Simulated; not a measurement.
Pressure series in TiPbO3

Start from TiPbO3 in the cubic perovskite structure (space group Pm-3m, No. 221; a = 3.935 Å).

Cell and atoms are relaxed at each pressure.

All numbers come from r2SCAN (PAW; 500 eV plane waves; scalar-relativistic without spin-orbit coupling).

Notes on the quantities. hole mass: principal values. gap character: the lowest empty levels at Γ and X lie within a few meV of each other near zero pressure, and a gap is called direct where it all but equals the direct gap. At 1.8 GPa the lowest empty level is still at Γ (gap 1.908 eV, direct gap 1.913 eV), so the change of label there is no real crossing.

```csv
change,gap character,hole mass,lattice parameter a,band gap
base,"indirect, X → Γ","0.24, 0.76, 0.76 mₑ",3.935 Å,1.92 eV
−2 GPa,"indirect, X → Γ","0.25, 0.77, 0.77 mₑ",3.949 Å,1.93 eV
−1 GPa,"indirect, X → Γ","0.25, 0.77, 0.77 mₑ",3.942 Å,1.93 eV
1.8 GPa,direct at X,"0.24, 0.76, 0.76 mₑ",3.923 Å,1.91 eV
4.2 GPa,direct at X,"0.24, 0.76, 0.76 mₑ",3.908 Å,1.89 eV
9 GPa,direct at X,–,3.880 Å,1.86 eV
18 GPa,direct at X,–,3.833 Å,1.79 eV
30 GPa,direct at X,"0.20, 0.72, 0.72 mₑ",3.781 Å,1.70 eV
45 GPa,[?],[?],[?],[?]
60 GPa,direct at X,"0.18, 0.69, 0.69 mₑ",3.681 Å,1.44 eV
```

Task: What belongs in the blanks?

Result: 
- 45 GPa, gap character: direct at X
- 45 GPa, hole mass: 0.19, 0.70, 0.70 mₑ
- 45 GPa, lattice parameter a: 3.727 Å
- 45 GPa, band gap: 1.57 eV

Spin-orbit coupling is missing from the scalar runs, and it is large for Pb. Effective masses come from finite differences of ±0.01 Å⁻¹. The cubic symmetry was kept throughout, whereas the real material is tetragonal and ferroelectric at room temperature and ambient pressure. So far from ambient conditions the real material may have changed phase. No spin polarisation where no moments were seeded.
